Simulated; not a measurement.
MoTe2 (model structure, started from the CdI2 type, P-3m1, No. 164, 3 atoms in the cell)

All values below come from PBEsol (plane waves, PAW).

Numerical settings: plane-wave cutoff 500 eV, 12×12×6 k mesh (along the axes of the cell as run), Fermi–Dirac smearing 0.05 eV, no spin polarisation, scalar-relativistic PAW data made under PBE.

Cell (relaxed at this level):

```
MoTe2
1.0
    3.45035     0.00000     0.00000
   -1.72517     2.98809     0.00000
    0.00000     0.00000     7.29018
Mo Te
1 2
Direct
  0.00000   0.00000   0.00000
  0.33333   0.66667   0.25429
  0.66667   0.33333   0.74571
```

```yaml
band_gap: zero (no gap)
```

Note: the relaxation could raise the start's symmetry but not lower it, so the cell can be a saddle point; the cell has widely spaced layers and the level no dispersion term, so their spacing and the moduli can rest on weak binding.

Spin–orbit coupling is not included.

The computed numbers hold no vibrational or temperature effects.

Computing time: around 90 core-seconds (rough).

A model structure was made by putting elements into a prototype or built by hand; it is no filed structure, need not be a known phase, and can be a saddle point held by its symmetry.
